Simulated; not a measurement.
Where the default PAW files enter, the runs use the earlier of the program's two default sets.

By LDA and PBEsol, the system below comes out a metal.

Consider the following.

```
Hf
1.0
    3.19238     0.00000     0.00000
    0.00000     5.04504     0.00000
    1.59619     0.00000     2.76468
Hf
2
Direct
  0.33333   0.75000   0.33333
  0.66667   0.25000   0.66667
```

Space group of this cell: P6_3/mmc, hcp (Mg type). The cell is taken as given; by PBEsol its mean pressure is -3.2 GPa.

The current runs along the normal of the first two printed vectors, the (100) plane of the usual hexagonal cell (c as third vector), which is (001) in the cell as printed. All runs by the program, plane waves and PAW, without spin-orbit coupling; the base is PBEsol.

| run | mean pressure (GPa) | G/A, both spins (10¹⁵ S/m²) |
|---|---|---|
| base | -3.2 | 0.51 |
| all lengths scaled by 0.98 | 3.6 | 0.52 |
| all lengths scaled by 1.02 | -8.7 | ? |
| lda in place of pbesol | -7.2 | 0.52 |
| lengths across the current scaled by 0.98, ions clamped | 1.3 | 0.53 |
| lengths across the current scaled by 1.02, ions clamped | -7.0 | 0.49 |
| lengths along the current scaled by 0.97, ions clamped | 0.0 | 0.49 |
| lengths along the current scaled by 1.03, ions clamped | -6.0 | 0.53 |

Q: Some entries are withheld; supply them.

A: 
- all lengths scaled by 1.02, G/A, both spins (10¹⁵ S/m²): 0.50
